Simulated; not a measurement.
By hand: formation energy of FeBiO3 (R3c) from the elements

Consider the formation energy of FeBiO3 (R3c) from the elements. Reaction: Bi (R-3m) + Fe (bcc) + 3/2 O2 (gas) → FeBiO3 (R3c). A negative value means that the right-hand side lies lower. The value is per atom of the solid.

FeBiO3 (R3c), 10 atoms in the cell; spin state with PBE: moments up on 1 and down on 1 atoms, net moment 0.0 μB a cell. Conventional cell: a = 5.6204 Å, b = 5.6204 Å, c = 14.0349 Å, α = 90.00°, β = 90.00°, γ = 120.00°.

Fe (bcc, Im-3m), 1 atom in the cell; spin state with PBE: net moment 2.2 μB a cell.

Setting: static, neutral cells (PAW) whose structures rest at the PBE level. The program runs with its PAW set soft_1. Other levels take these structures. The lattices are those relaxed with PBE, so at other levels the solids can be strained, which adds to the spread. A dispersion term (D3(BJ), or D4 for r2SCAN) was computed beside these levels and is taken off wherever the name lacks it. Space groups of crystals are read within 0.01 Å. The runs are scalar-relativistic, without spin-orbit coupling. No Hubbard U is applied. Spin states are those reached from the starting moments, not proven ground states.

Total energies of the cells in eV, at zero smearing width. They compare only within one column; the weights balance every element.

```json
[
 {"cell": "FeBiO3 (R3c)", "atoms": "10", "weight": "+1", "PBE": "-37161.41733", "PBEsol": "-36748.99071"},
 {"cell": "Bi (R-3m)", "atoms": "2", "weight": "−1", "PBE": "-24798.46365", "PBEsol": "-24488.89220"},
 {"cell": "Fe (bcc)", "atoms": "1", "weight": "−2", "PBE": "-4480.48774", "PBEsol": "-4448.83543"},
 {"cell": "O2 (gas)", "atoms": "2", "weight": "−3", "PBE": "-1129.95062", "PBEsol": "-1116.58054"}
]
```

PBE: (-37161.41733) − (-24798.46365) − 2 × (-4480.48774) − 3 × (-1129.95062) = -12.126 eV; dividing by 10 atoms gives -1.21 eV/atom.

PBEsol: (-36748.99071) − (-24488.89220) − 2 × (-4448.83543) − 3 × (-1116.58054) = -12.686 eV; dividing by 10 atoms gives -1.27 eV/atom.

What follows from the PBE value: A formula unit of FeBiO3 has 5 atoms, so it forms with -1.2126 × 5 = -6.063 eV, or -585.0 kJ/mol at 96.485 kJ/mol per eV.
